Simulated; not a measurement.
Terminations of the (100) surface of fcc Al, measured from the surface 'a layer of Ag in place of the third plane'. Atoms come from or go to: Ag: fcc Ag, Al: fcc Al, Mn: fcc-type Mn, layered antiferromagnet, Mo: bcc Mo, Ni: fcc Ni, ferromagnetic, Os: hcp Os, Pd: fcc Pd, Pt: fcc Pt, Ru: hcp Ru, Si: silicon, Sn: beta tin, W: bcc W, Zr: hcp Zr. ΔE is the energy of forming the row's surface from that one (negative: more stable at these reservoirs); the vacuum level's shift is aligned on the shared bottom. No zero-point or thermal terms. These are constructed structures in small cells; real faces may alloy, dewet or reconstruct in larger ones, and not all known structures of the face are among them. Slabs of about 10 Å with all that they carry, Fermi-Dirac smearing of 0.1 eV. Bottom of the slabs: a bare face, its two planes held. Relaxed from the named starts with such symmetry as they have, on meshes of like density; energies extrapolated to zero smearing; no spin-orbit coupling, no U. Spin-polarised runs, if any, are marked in brackets, and their order is one that fits the cell; the others ran without spin. A dash marks a value that is undefined for that row (no clear gap, or no work function of a gapped slab) or was not read reliably on its mesh.

Calculation: PBE (plane waves to 420 eV, PAW).

```tsv
surface	atoms added per 1x1	ΔE per 1x1 (eV)	shift of the vacuum level (eV)	work function (eV)
a layer of Si in place of the second plane	-1 Ag, +1 Si	[?]	-0.03	4.26
a pseudomorphic layer of Ru in the host's stacking	-1 Ag, +1 Al, +1 Ru	0.64	0.38	4.69
a layer of W in place of the second plane	-1 Ag, +1 W	[?]	0.20	4.63
a pseudomorphic layer of Zr in the host's stacking	-1 Ag, +1 Al, +1 Zr	0.13	0.09	4.40
a pseudomorphic layer of Ni in the host's stacking [spin start, no net moment]	-1 Ag, +1 Al, +1 Ni	-0.19	0.07	4.40
a layer of Sn in place of the second plane	-1 Ag, +1 Sn	0.63	-0.27	4.13
a layer of Mo in place of the second plane	-1 Ag, +1 Mo	[?]	0.06	4.49
a pseudomorphic layer of Pt in the host's stacking	-1 Ag, +1 Al, +1 Pt	-1.15	0.64	4.99
a pseudomorphic layer of Pd in the host's stacking	-1 Ag, +1 Al, +1 Pd	[?]	0.17	4.50
a pseudomorphic layer of W in the host's stacking	-1 Ag, +1 Al, +1 W	[?]	0.87	5.19
a pseudomorphic layer of Os in the host's stacking	-1 Ag, +1 Al, +1 Os	1.26	0.82	5.14
a layer of Mn in place of the second plane [spin, 2.2 μB a cell]	-1 Ag, +1 Mn	-0.32	-0.56	3.88
```

**Question.** What belongs in the gaps?

**Answer.** 
- a layer of Si in place of the second plane, ΔE per 1x1 (eV): 0.44
- a layer of W in place of the second plane, ΔE per 1x1 (eV): 0.55
- a layer of Mo in place of the second plane, ΔE per 1x1 (eV): 0.18
- a pseudomorphic layer of Pd in the host's stacking, ΔE per 1x1 (eV): -1.06
- a pseudomorphic layer of W in the host's stacking, ΔE per 1x1 (eV): 1.50
